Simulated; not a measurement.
Run on GeTe (R3m, 2 atoms in the cell): relaxation of cell and atoms.

Level of theory: PBE (plane waves, PAW).

The change in words: atoms on their sites; basis.ecutwfc: 420 eV → 355 eV; relax: default → cell and atoms. Reference geometry:
```yaml
crystal:
  lattice:
    - [2.10078, 1.21288, 3.69006]
    - [-2.10078, 1.21288, 3.69006]
    - [0.00000, -2.42577, 3.69006]
  atoms:
    - { symbol: Ge, position: [0.99675, 0.99675, 0.99675] }
    - { symbol: Te, position: [0.52878, 0.52878, 0.52878] }
```

Reference input (self-consistent single point, DFT, PBE, plane waves, default PAW files): basis.ecutwfc = 420 eV; kpoints.mp_grid.grid = 7 7 7; hamiltonian.xc = pbe; hamiltonian.pseudopotentials = {kind: paw} (the program's default PAW files); scf.occupations.method = fixed. This run's input differs from it in these lines:

Input:
```diff
@@ -7,6 +7,6 @@
   atoms:
-    - { symbol: Ge, position: [0.996747, 0.996747, 0.996747] }
+    - { symbol: Ge, position: [0.992230, 0.992230, 0.992230] }
     - { symbol: Te, position: [0.528777, 0.528777, 0.528777] }
 basis:
-  ecutwfc: 420.0
+  ecutwfc: 355.0
 kpoints:
@@ -18,2 +18,4 @@
   occupations: { method: fixed }
+relax:
+  cell: {}
 output:
```

Log, with long lists cut:

```
   [... SCF lines of the steps left out ...]
relax step   1: F+E_penalty+E_count = -11275.12118496 eV  Δ(F+E_penalty+E_count) = +0.000e0 eV  max|allowed force component| = 1.377e-1 eV/Å  Δτ_max = 0.0000 Å  P = +0.558 GPa  Ω = 56.414 Å³  (6 SCF iters, dr2 threshold 1.00e-7 eV, accepted)
relax step   2: F+E_penalty+E_count = -11275.12265397 eV  Δ(F+E_penalty+E_count) = -1.469e-3 eV  max|allowed force component| = 4.867e-2 eV/Å  Δτ_max = 0.0215 Å  P = -0.383 GPa  Ω = 56.941 Å³  energy of the carried Pulay correction = -9.865e-4 eV  [...]
   [... lines left out ...]
relax step   6: F+E_penalty+E_count = -11275.12513891 eV  Δ(F+E_penalty+E_count) = -2.545e-4 eV  max|allowed force component| = 6.295e-4 eV/Å  Δτ_max = 0.0033 Å  P = -0.004 GPa  Ω = 56.373 Å³  energy of the carried Pulay correction = +1.751e-4 eV  [...]
relax step   7: F+E_penalty+E_count = -11275.12500156 eV  Δ(F+E_penalty+E_count) = +1.373e-4 eV  max|allowed force component| = 6.054e-4 eV/Å  Δτ_max = 0.0000 Å  P = -0.006 GPa  Ω = 56.373 Å³  stress off target by 3.01e-2 GPa  SCF on the basis [...]
basis re-selected at this cell: Δ(F+E_penalty+E_count) = +1.373e-4 eV, ΔP = -0.001 GPa vs the last step
the relaxation is at rest under the 6 symmetry operations that the run kept from its start: a minimum is not shown …
Stability not checked: this state was not tested for a lower state beside it, because too few of the mixer's solves of this state at the end of the SCF gave a …
Free energy (F): -11275.125002 eV
Internal energy: -11275.125002 eV  (E = F + TS)
   [... lines left out ...]
Fermi energy:    8.517356 eV
   [... lines left out ...]
  cell:  # Å, volume = 56.3728 Å³
    - [2.1129151248629907, 1.2198919514766449, 3.645145356595251]
    - [-2.1129151248629907, 1.2198919514766449, 3.645145356595251]
    - [-2.4706789725729518e-33, -2.4397843968667905, 3.6451451913011033]
  atoms:
    - { symbol: Ge, position: [0.9943660378725746, 0.9943660378725746, 0.9943660378725747] }
    - { symbol: Te, position: [0.5266409621274253, 0.5266409621274253, 0.5266409621274254] }
```

The run converged. 

Summary of the result:
- Free energy E − TS (on the zero of these files): -11275.1250 eV
- Top of the valence band (on the code's own zero): 8.52 eV
- Gap on the k-point mesh: 0.81 eV
- Pressure: -0.01 GPa
- Final cell: a = b = c = 4.386 Å, α = β = γ = 57.59°
- Final volume per atom: 28.19 Å³
- Relaxation steps: 7

The starting cell comes from a database of computed structures (which also holds hypothetical and non-ambient phases and stackings), without a prior relaxation at this level. Its lattice was rescaled by up to half a per cent. Spin-orbit coupling is off. The relaxation keeps the symmetry of its start, so its end need not be a minimum. The program's pressure includes its estimate of the finite-basis (Pulay) stress. The cutoff lies below the one recommended for these files.
